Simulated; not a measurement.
The parent structure is Sb (space group R-3m, No. 166; a = 4.266 Å, c = 10.699 Å (hexagonal axes); relaxed with 0.1 eV smearing). Axes: x lies along a and z along c of the hexagonal cell.

Method: DFT with PBEsol-D3(BJ), PAW potentials and a 420 eV plane-wave cutoff, no spin-orbit coupling, earlier PAW set.

For the base:

- Shortest interatomic distance = 291.6 pm

The change: the cell is compressed by 2.96 % along z with no lateral relaxation, atoms relaxed at fixed cell.

Task: What does the calculation give for the shortest interatomic distance after the change?

Result: The shortest interatomic distance increases by 0.5 pm, from 291.6 pm to 292.1 pm.

Task: What does the calculation give for the energy relative to the base after the change?

Result: The energy grows by 4.8 meV/atom.

Task: What happens to the largest internal atomic displacement?

Result: The largest internal atomic displacement is 0.028 Å.

Task: How does this affect the stress?

Result: The stress (xx, yy, zz, yz, xz, xy; compression positive) is (1.2, 1.2, 1.9, 0.0, 0.0, 0.0) GPa.

The cells carry an imposed strain or load. Stability against distortions was not tested.
